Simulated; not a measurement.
```
CELL_PARAMETERS angstrom
      3.70673     0.00000     0.00000
     -1.85337     3.21013     0.00000
      0.00000     0.00000    43.50000
ATOMIC_POSITIONS crystal
  Se 0.66667 0.33333 0.18361
  Pt 0.00000 0.00000 0.21411
  Se 0.33333 0.66667 0.24450
  Se 0.33333 0.66667 0.32683
  Pt 0.00000 0.00000 0.35725
  Se 0.66667 0.33333 0.38765
  Se 0.66667 0.33333 0.46961
  Pt 0.00000 0.00000 0.50000
  Se 0.33333 0.66667 0.53039
  Se 0.33333 0.66667 0.61235
  Pt 0.00000 0.00000 0.64275
  Se 0.66667 0.33333 0.67316
  Se 0.66667 0.33333 0.75550
  Pt 0.00000 0.00000 0.78589
  Se 0.33333 0.66667 0.81639
```

These are PBE+D3(BJ) (plane waves to 420 eV, PAW) values and carry that method's errors. Spin–orbit coupling is left out; PBE gaps are too small against experiment. Its k-point mesh 9×9×1, Fermi–Dirac width 0.01 eV. A dipole correction is on.

Q: Name the layers and their stacking, and give its gap.

A: 5 layers of PtSe2, started at antiparallel, no shift (PtSe2 octahedral (1T); facing Se atop Se, which symmetry holds and which is mostly a maximum against sliding).
| Quantity | Value |
|---|---|
| step of the vacuum level across the stack (top less bottom) | 0.00 eV |
| PBE gap over the mesh and listed points off it | 0.59 eV, indirect (lowest direct gap 0.76 eV) |
| valence and conduction edges under the vacuum level of the lower face | 5.15 and 4.57 eV |
